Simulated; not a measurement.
Total g(r) from a molecular-dynamics run [in the run: mean pressure -1.3 GPa against a target of 0; Γ point only, which a denser mesh shifts by -0.1 GPa in pressure and 0.06 eV/Å in forces]. Calculation: PBE (plane waves, PAW).

(r (Å), g(r)): (1.02, 0.00); (1.14, 0.00); (1.26, 0.00); (1.38, 0.00); (1.50, 0.00); (1.62, 0.00); (1.74, 0.73); (1.86, 3.54); (1.98, 2.79); (2.10, 0.64); (2.22, 0.09); (2.34, 0.01); (2.46, 0.00); (2.58, 0.00); (2.70, 0.01); (2.82, 0.15); (2.94, 1.06); (3.06, 2.92); (3.18, 3.05); (3.30, 1.41); (3.42, 0.70); (3.54, 1.44); (3.66, 2.18); (3.78, 1.60); (3.90, 0.58); (4.02, 0.09); (4.14, 0.09); (4.26, 0.38); (4.38, 0.71)

Which system gave this curve?
A. GaSi15, liquid, 1917 K
B. Si15B, liquid, 1459 K (no melting point cited, so perhaps supercooled)
C. SiO2 (α-quartz start), crystal, 440 K
D. SiC (zinc blende; 3C polytype), crystal, 1482 K

D, SiC (zinc blende; 3C polytype), crystal, 1482 K
